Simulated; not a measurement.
# SnS: pressure 9 GPa

The reference is SnS in the GeS type structure (space group Pnma, No. 62; a = 11.184 Å, b = 3.957 Å, c = 4.441 Å; layered, stacked along the Cartesian x axis).

One thing is altered: a hydrostatic pressure of 9 GPa.

The values are results of r2SCAN+rVV10, no SOC, not measurements. k-mesh 3×8×8 (Γ-centred); smearing 0.05 eV (Fermi–Dirac).

The volume per atom drops by 3.83 Å³ (24.57 Å³ → 20.74 Å³) and the shortest interatomic distance shrinks by 0.064 Å, from 2.636 Å to 2.572 Å. The band gap goes from 1.02 eV to zero.

Final structure:

```
SnS
1.0
   10.70394     0.00000     0.00000
    0.00000     3.87398     0.00000
    0.00000     0.00000     4.00203
Sn S
4 4
Direct
  0.11525   0.25000   0.07653
  0.38475   0.75000   0.57653
  0.88475   0.75000   0.92347
  0.61525   0.25000   0.42347
  0.85453   0.25000   0.48193
  0.64547   0.75000   0.98193
  0.14547   0.75000   0.51807
  0.35453   0.25000   0.01807
```

A case with no gap was solved on a k-mesh chosen for an insulator, which is coarse for it. Load acts through the strain it causes; cell and atoms are relaxed under it. Whether these cells are dynamically stable was not tested. No other phases were tried under pressure. The final runs are not spin-polarised. The zero or small gap of SnS under pressure 9 GPa can change with the level of theory.
